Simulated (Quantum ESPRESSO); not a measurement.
# Short convergence ladders for Be (P6_3/mmc, 2 atoms in the cell)

```yaml
crystal:
  lattice:
    - [1.13928, -1.97328, 0.00000]
    - [1.13928, 1.97328, 0.00000]
    - [0.00000, 0.00000, 3.56210]
  atoms:
    - { symbol: Be, position: [0.33333, 0.66667, 0.25000] }
    - { symbol: Be, position: [0.66667, 0.33333, 0.75000] }
```

Base method: PBE, GBRV 1.5 ultrasoft (PBE) pseudopotentials (plane waves; Quantum ESPRESSO).

Base settings: ecutwfc = 40 Ry; ecutrho = 200 Ry; occupations = smearing; smearing = fermi-dirac; degauss = 0.0073499 Ry; potentials = {Be: be_pbe_v1.4.uspp.F.UPF}; K_POINTS = automatic 16 16 9 0 0 0; conv_thr = 1e-11 Ry; mixing_beta = 0.4.

The count of work is k-points × plane waves × bands × iterations; it is no time. Core times come from one kind of shared machine, to one figure; runs under 30 s give none.

**Zone-centre phonons against the cutoff**

In this ladder: ph.x.tr2_ph = 1e-14; ph.x.fildyn = dyn.G; dynmat.x.fildyn = dyn.G; dynmat.x.asr = crystal. Moved along: ecutrho.

The mesh stays at the base's, so the ladder's end is converged at best in this setting alone.

Frequencies are those of the unrelaxed cell, without the LO-TO term of polar crystals.

Only quantities that move along the ladder and can be compared are tabulated.

| ecutwfc | highest zone-centre frequency (cm⁻¹) |
|---|---|
| 20 Ry | 480.1 |
| 24 Ry | 763.8 |
| 28 Ry | 697.1 |
| 34 Ry | 703.3 |
| 40 Ry | 675.5 |
| 48 Ry | 696.3 |
| 60 Ry | 692.1 |

Coarsest ecutwfc that holds the highest zone-centre frequency within 10 cm⁻¹ of the last step, with all finer ones: 48 Ry; the step before is off by 17 cm⁻¹.

**Zone-centre phonons against the SCF threshold**

In this ladder: ph.x.tr2_ph = 1e-14; ph.x.fildyn = dyn.G; dynmat.x.fildyn = dyn.G; dynmat.x.asr = crystal.

The mesh stays at the base's, so the ladder's end is converged at best in this setting alone.

Frequencies are those of the unrelaxed cell, without the LO-TO term of polar crystals.

Only quantities that move along the ladder and can be compared are tabulated.

```tsv
conv_thr	highest zone-centre frequency (cm⁻¹)
7.3e-05 Ry	671.0
7.3e-07 Ry	671.0
7.3e-09 Ry	675.4
7.3e-11 Ry	675.5
7.3e-13 Ry	675.5
```

Coarsest conv_thr that holds the highest zone-centre frequency within 2 cm⁻¹ of the last step, with all finer ones: 7.3e-09 Ry; the step before is off by 4.5 cm⁻¹.

Two neighbours can agree and both be off: 7.3e-05 Ry and 7.3e-07 Ry differ by 0.0 cm⁻¹ in the highest zone-centre frequency, yet lie about 4.5 cm⁻¹ from the last step.

**The size of a vacancy's supercell**

On Be (P6_3/mmc, 4 atoms in the cell), and larger cells.

Steps: 2 x 1 x 1 supercell, one Be atom taken out, nothing relaxed; 2 x 2 x 1 supercell, one Be atom taken out, nothing relaxed; and so on, with the mesh thinned in proportion.

Only quantities that move along the ladder and can be compared are tabulated.

```csv
atoms,unrelaxed vacancy energy (eV),count of work / last,core time / last (rough)
4,1.201,0.12,0.07
8,1.580,0.086,0.07
16,1.440,0.24,0.2
36,0.974,1.0,1
```

Smallest size that holds the unrelaxed vacancy energy within 0.1 eV: not settled: the last two steps still differ by 0.47 eV, over half the tolerance, so the ladder does not show it.

On the base run: the starting cell has typed, rounded lattice constants, without a prior relaxation at this level. Its lattice was rescaled by up to half a per cent.

Left out of this page: 1 run of the series outside the window shown, repeating another row's setting, or not comparable.
